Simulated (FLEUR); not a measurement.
FLEUR run on AgCl (I4mm, 2 atoms in the cell): self-consistent single point.

Level of theory: PBE, all-electron FLAPW (FLEUR), scalar-relativistic valence.

The change in words: lattice scaled by 0.98; kpt_div: 4 4 4 → 18 18 18. Reference geometry:
```
CELL_PARAMETERS angstrom
      0.00000     2.76112     2.76112
      2.76112     0.00000     2.76112
      2.76112     2.76112     0.00000
ATOMIC_POSITIONS crystal
  Ag 0.00905 0.00905 0.99095
  Cl 0.50000 0.50000 0.50000
```

Reference input (self-consistent single point, DFT, PBE, all-electron FLAPW (FLEUR), scalar-relativistic valence): Kmax = 4.3 1/bohr; GmaxXC = 12.9 1/bohr; xcFunctional = pbe; jspins = 1; l_soc = F; mode = hist; fermiSmearingEnergy = 0.00073499 Htr; mesh (inpgen div1-3) = 4 4 4; inpgen gamma flag = true; Gmax = 12.9 1/bohr; numbands = 0; maxIterBroyd = 99. This run's input differs from it in these lines:

```diff
@@ -4,5 +4,5 @@
 0.0000000000 0.7071067812 0.7071067812
-0.7071067812 0.0000000000 0.7071067812
+0.7071067812 -0.0000000000 0.7071067812
 0.7071067812 0.7071067812 -0.0000000000
-7.3790411642
+7.2314590047
 1.0 1.0 1.0
@@ -14,3 +14,3 @@
 &comp jspins=1 /
-&kpt div1=4 div2=4 div3=4 gamma=t /
+&kpt div1=18 div2=18 div3=18 gamma=t /
 &end /
@@ -43,5 +43,5 @@
          <bravaisMatrix>
-            <row-1>    0.0000000000000000     5.2177700459597629     5.2177700459597629</row-1>
-            <row-2>    5.2177700459597629     0.0000000000000000     5.2177700459597629</row-2>
-            <row-3>    5.2177700459597629     5.2177700459597629     0.0000000000000000</row-3>
+            <row-1>    0.0000000000000000     5.1134137001931723     5.1134137001931723</row-1>
+            <row-2>    5.1134137001931723     0.0000000000000000     5.1134137001931723</row-2>
+            <row-3>    5.1134137001931723     5.1134137001931723     0.0000000000000000</row-3>
          </bravaisMatrix>
```

Log, with long lists cut:

```
 Iteration:     1   Distance:       5.39906746 me/bohr^3
 Iteration:     2   Distance:       4.78346051 me/bohr^3
 Iteration:     3   Distance:       2.64476145 me/bohr^3
 Iteration:     4   Distance:       1.39192819 me/bohr^3
 Iteration:     5   Distance:       1.03610780 me/bohr^3
   [... 7 lines left out ...]
 Iteration:    13   Distance:       0.00015498 me/bohr^3
 Iteration:    14   Distance:       0.00003334 me/bohr^3
 Iteration:    15   Distance:       0.00002927 me/bohr^3
 Iteration:    16   Distance:       0.00000647 me/bohr^3
 Reset of history
 Run finished successfully
 Stop message:
   Structural relaxation: new displacements generated

[file out, last iteration]
             iter=     17
[...]
          total density-effective poten   -9.4695829483E+03
          total charge density-energy d   -1.7774257610E+02
 Updated energy parameters for spin:           1
[...]
 fermi energy and band-weighting factors:
    0.644571    0.694872    0.700583

[...]
FERMIE:
          first approx. to ef    (T=0)  :   0.192263 htr   (energy of the highest occ. eigenvalue)
          number of occ. states  (T=0)  :       5760
          first approx. to seigv (T=0)  :  -9.983913 htr
          sum of weights of occ. states :  12.000000
          sum of semicore charge        :   0.000000 e
FERHIS:  Fermi-Energy by histogram:
          bandgap                     :   0.034724 htr
   [... lines left out ...]
          charge neutrality (T=0)     :   0.000000    (zero if the highest occ. eigenvalue is "entirely" occupied)
 Direct bandgap for spin            1 :   0.11942555244976823       Htr
 ---->    free energy=                     -5778.8364667747 htr
   [... lines left out ...]
      extrapolation for T->0
 ---->    total electron energy=           -5778.8364667747 htr
 ***** TOTAL FORCES ON ATOMS *****
 TOTAL FORCE FOR ATOM TYPE=  1  X=  0.000   Y=  0.000   Z=  0.093
                       FX_TOT= 0.000000 FY_TOT= 0.000000 FZ_TOT=-0.001891
 TOTAL FORCE FOR ATOM TYPE=  2  X=  5.113   Y=  5.113   Z=  5.113
                       FX_TOT= 0.000000 FY_TOT= 0.000000 FZ_TOT= 0.001891
```

The run converged in 16 iterations. FLEUR gives forces in its relaxation mode, with a further iteration, so its stop message speaks of a relaxation. 

The starting cell has typed, rounded lattice constants, without a prior relaxation at this level. Its lattice was rescaled by up to half a per cent. One atom was moved a little off its site on purpose. For this run, on top of that: lattice scaled by 0.98. Values depend on the basis (sphere radii, cutoffs, local orbitals), which need not be converged.

These are the values that this program gave, and no reference: the default basis lacks the next d shell.

Cost on one core of a shared machine: roughly 8 min.
